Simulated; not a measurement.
## Response to strain in GaCuSe2

Take GaCuSe$_{2}$ in the chalcopyrite structure (space group I-42d, No. 122; a = 5.6718 Å, c = 11.2626 Å) as the base.

Strains are applied to the cell and any free atomic positions relax.

Computed with PBE (plane waves to 420 eV, PAW, spin-orbit coupling left out).

Computed cases, in order: isotropic strain −3.00 %; isotropic strain −2.25 %; isotropic strain −1.50 %; isotropic strain −0.75 %; the unstrained base.

Question: Between which two neighbouring cases does the band gap open or close?

Answer: Between isotropic strain −0.75 % (0.08 eV) and the unstrained base (zero). The whole series: isotropic strain −3.00 %: 0.37 eV; isotropic strain −2.25 %: 0.27 eV; isotropic strain −1.50 %: 0.17 eV; isotropic strain −0.75 %: 0.08 eV; the unstrained base: zero.

Whether these cells are dynamically stable was not tested. All final runs are without spin polarisation. A zero or small gap of GaCuSe2 can be the functional's error rather than a property of the material.

The program is a code for electronic structure.
